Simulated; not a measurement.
# MgSe, response to strain

The parent structure is MgSe in the rock salt structure (space group Fm-3m, No. 225; a = 5.508 Å). Axes: x, y, z lie along the cube axes.

Strains are applied to the cell and any free atomic positions relax; under biaxial strain the out-of-plane vector relaxes too.

Method: PBE, PAW, 420 eV (no SOC), earlier PAW set.

```csv
variant,smallest direct gap,gap character,electron mass,shortest interatomic distance
base,2.40 eV,"indirect, Γ → X","0.48 mₑ along k, 0.24 mₑ across (at X)",2.754 Å
"biaxial strain +1.48 %, plane normal [001], relaxed out of plane",2.23 eV,"indirect, Γ → M","0.45 mₑ along k, 0.24 mₑ across (at M)",2.730 Å
"biaxial strain +2.61 %, plane normal [001], relaxed out of plane",2.11 eV,"indirect, Γ → M","0.43 mₑ along k, 0.25 mₑ across (at M)",2.713 Å
"biaxial strain +4.98 %, plane normal [001], relaxed out of plane",1.87 eV,"indirect, Γ → M","0.39 mₑ along k, 0.27 mₑ across (at M)",2.680 Å
"biaxial strain +2.17 %, plane normal [111], relaxed out of plane",1.99 eV,"indirect, Γ → F",–,2.783 Å
isotropic strain −4.33 %,?,"indirect, Γ → X",?,2.635 Å
isotropic strain −1.32 %,2.66 eV,"indirect, Γ → X","0.49 mₑ along k, 0.24 mₑ across (at X)",2.718 Å
isotropic strain +5.85 %,–,direct at Γ,0.11 mₑ (at Γ),2.915 Å
uniaxial strain ε_yy = +3.05 %,2.12 eV,"indirect, Γ → X","0.46 mₑ along k, 0.24 mₑ across (at X)",2.754 Å
tensor shear ε_yz = −3.66 %,1.97 eV,"indirect, Γ → X",–,2.754 Å
```

**Question.** What belongs in the blanks?

**Answer.** 
- isotropic strain −4.33 %, smallest direct gap: 3.34 eV
- isotropic strain −4.33 %, electron mass: 0.50 mₑ along k, 0.24 mₑ across (at X)

Masses are band curvatures over ±0.01 Å⁻¹ around the edge. Along k means along the line from Γ to the band edge. No phonon test of stability was made. k-point labels follow each cell's own Brillouin zone.
